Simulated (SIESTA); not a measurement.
**Several settings converged on TiB2 (P6mm, 3 atoms in the cell)**

```
CELL_PARAMETERS angstrom
      1.50743    -2.61094     0.00000
      1.50743     2.61094     0.00000
      0.00000     0.00000     3.21385
ATOMIC_POSITIONS crystal
  Ti 0.00000 0.00000 0.01556
  B  0.33333 0.66667 0.50000
  B  0.66667 0.33333 0.50000
```

Base method: GGA PBE, numerical atomic orbitals DZP, PseudoDojo PBE standard norm-conserving potentials (rewritten from UPF to PSML) (SIESTA).

Base settings: XC.functional = GGA; XC.authors = PBE; potentials = PseudoDojo PBE standard; PAO.BasisSize = DZP; PAO.EnergyShift = 0.01 Ry; MeshCutoff = 400 Ry; kgrid.MonkhorstPack = 5 5 4; OccupationFunction = FD; ElectronicTemperature = 0.1 eV; MaxSCFIterations = 150.

**The cutoff of the real-space grid**

The mesh stays at the base's, so the ladder's end is converged at best in this setting alone.

Only quantities that move along the ladder and can be compared are tabulated.

| MeshCutoff | free energy less the last step's (meV/atom) | pressure (GPa) |
|---|---|---|
| 140 Ry (154 Ry used) | -1.02 | 4.03 |
| 160 Ry (162 Ry used) | -1.05 | 3.83 |
| 220 Ry (234 Ry used) | -0.19 | 4.05 |
| 360 Ry (365 Ry used) | -0.03 | 4.03 |
| 400 Ry (415 Ry used) | 0.00 | 4.01 |
| 960 Ry (963 Ry used) | 0.00 | 3.98 |

State of the pressure at the end of the ladder: still drifting one way, by 0.06 GPa over the last two steps, so the last step is no safe reference.

Coarsest MeshCutoff that holds the free energy within 0.5 meV/atom of the last step, with all finer ones: 220 Ry (234 Ry used); the step before is off by 1.1 meV/atom.

**The setting basis size**

Level: DFT, GGA PBE, numerical atomic orbitals TZP, PseudoDojo PBE standard norm-conserving potentials (rewritten from UPF to PSML).

Moved along: PAO.BasisSize.

The second cell is the first with its lattice scaled by 0.98.

The mesh stays at the base's, so the ladder's end is converged at best in this setting alone.

The sets are ordered by size and need not be nested.

Only quantities that move along the ladder and can be compared are tabulated.

```tsv
basis (functions)	energy of the compressed cell less the first (meV/atom)	pressure (GPa)	largest difference of a force vector from the last step's (eV/Å)
SZ (18)	73.61	13.39	0.235
SZP (31)	55.21	8.63	0.092
DZ (32)	41.95	4.65	0.082
DZP (45)	39.26	4.01	0.004
TZP (59)	37.13	3.48	0.000
```

Coarsest basis (functions) that holds the forces within 0.02 eV/Å of the last step, with all finer ones: DZP (45); the step before is off by 0.082 eV/Å.

Coarsest basis (functions) that holds the energy of the compressed cell less the first within 1 meV/atom: not settled: the last two steps still differ by 2.1 meV/atom, over half the tolerance, so the ladder does not show it.

Coarsest basis (functions) that holds the pressure within 1 GPa: not settled: the last two steps still differ by 0.53 GPa, over half the tolerance, so the ladder does not show it.

On the base run: the starting cell has typed, rounded lattice constants, without a prior relaxation at this level. Its lattice was rescaled by up to half a per cent. One atom was moved a little off its site on purpose. Spin polarisation is off. Values carry the incompleteness of an atom-centred basis. In the base run, with a pressure of about 4 GPa the cell is away from its equilibrium volume at this level. Without a gap this mesh is coarse (it stands for a supercell whose shortest vector is 13 Å).

Left out of this page: 1 run of the series failed or unconverged.
